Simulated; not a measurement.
# (Si,Sn): SnSi

A 32-atom cell of (Si,Sn) started in the diamond structure, site fractions Si 0.500, Sn 0.500, short-range order +0.38 among the nearest mixed sites (0 is random, a negative value favours unlike neighbours), space group P1 at the end.

The mixing enthalpy is taken against the end members in the diamond type, relaxed in the same cell and mesh.

Method: PBE (plane waves to 420 eV, PAW). Spin–orbit coupling is left out. Its k-point mesh 3×3×3, Fermi–Dirac width 0.01 eV.

- volume per atom = 27.41 Å³
- Si–Si bonds (within 1.22 times the sum of covalent radii) = 2.455 Å on average, from 2.394 to 2.519 (22)
- Sn–Sn bonds (within 1.22 times the sum of covalent radii) = 2.808 Å on average, from 2.764 to 2.847 (22)
- Si–Sn bonds (within 1.22 times the sum of covalent radii) = 2.614 Å on average, from 2.570 to 2.655 (20)
- mixing enthalpy per site of the mixed sublattice = 150 meV
- departure of the mean lattice parameter from Vegard's line = -0.5 %
- PBE gap over the mesh and listed points off it = closed or nearly so

```yaml
crystal:
  lattice:
    - [-6.05619, 6.02996, 6.06191]
    - [6.00883, -6.01710, 6.00175]
    - [6.05934, 6.01981, -6.04764]
  atoms:
    - { symbol: Si, position: [0.00277, 0.22466, 0.72498] }
    - { symbol: Si, position: [0.99473, 0.50020, 0.52112] }
    - { symbol: Sn, position: [0.97739, 0.75282, 0.25879] }
    - { symbol: Si, position: [0.24630, 0.99774, 0.76773] }
    - { symbol: Sn, position: [0.99626, 0.00950, 0.97515] }
    - { symbol: Sn, position: [0.24730, 0.27029, 0.52236] }
    - { symbol: Sn, position: [0.27092, 0.51791, 0.26527] }
    - { symbol: Si, position: [0.48038, 0.73391, 0.73845] }
    - { symbol: Sn, position: [0.25766, 0.74951, 0.97839] }
    - { symbol: Sn, position: [0.50315, 0.97892, 0.49912] }
    - { symbol: Si, position: [0.52977, 0.27818, 0.24820] }
    - { symbol: Sn, position: [0.72068, 0.49451, 0.71670] }
    - { symbol: Si, position: [0.51526, 0.50627, 0.00506] }
    - { symbol: Si, position: [0.75349, 0.74789, 0.49747] }
    - { symbol: Si, position: [0.76515, 0.99822, 0.26993] }
    - { symbol: Sn, position: [0.72546, 0.24263, 0.99823] }
    - { symbol: Sn, position: [0.25225, 0.47964, 0.97764] }
    - { symbol: Si, position: [0.24323, 0.74606, 0.72693] }
    - { symbol: Sn, position: [0.25545, 0.00712, 0.52850] }
    - { symbol: Si, position: [0.48130, 0.25534, 0.99638] }
    - { symbol: Sn, position: [0.27663, 0.25221, 0.25838] }
    - { symbol: Si, position: [0.49721, 0.51886, 0.77032] }
    - { symbol: Si, position: [0.52882, 0.74539, 0.52620] }
    - { symbol: Sn, position: [0.72932, 0.97755, 0.00128] }
    - { symbol: Sn, position: [0.52178, 0.02104, 0.24977] }
    - { symbol: Sn, position: [0.77113, 0.25277, 0.75158] }
    - { symbol: Si, position: [0.75650, 0.51100, 0.48377] }
    - { symbol: Sn, position: [0.99452, 0.74759, 0.99198] }
    - { symbol: Si, position: [0.72649, 0.74889, 0.25701] }
    - { symbol: Si, position: [0.99716, 0.98732, 0.71875] }
    - { symbol: Si, position: [0.98384, 0.25006, 0.50108] }
    - { symbol: Sn, position: [0.99770, 0.49598, 0.27349] }
```
